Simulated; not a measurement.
```xyz
12
Lattice="3.7600 0.0000 0.0000 -1.8800 3.2563 0.0000 0.0000 0.0000 36.6237" Properties=species:S:1:pos:R:3 pbc="T T T"
La     0.0000     0.0000     0.0089
La     0.0000     4.3417     3.0756
La     0.0000     2.1709     6.0803
La     0.0000     0.0000     9.1470
La     0.0000     2.1709    12.2169
La     0.0000     0.0000    15.2835
La     0.0000     4.3417    18.2882
La     0.0000     2.1709    21.3549
La     0.0000     4.3417    24.4248
La     0.0000     2.1709    27.4915
La     0.0000     0.0000    30.4961
La     0.0000     4.3417    33.5628
```

Computed with PBE (plane waves to 420 eV, PAW). Scalar-relativistic, without spin–orbit coupling. Its k-point mesh 27×27×4, Fermi–Dirac width 0.1 eV.

Task: Which polytype is this, and how does it compare with the cubic form?

Result: La 12R (hcch), stacking ACBABACBCBAC, hexagonality 50 %, space group R-3m (a stacking that need not occur in nature); +6 meV/atom against 3C, layer spacing over a = 0.8117 (ideal 0.8165).
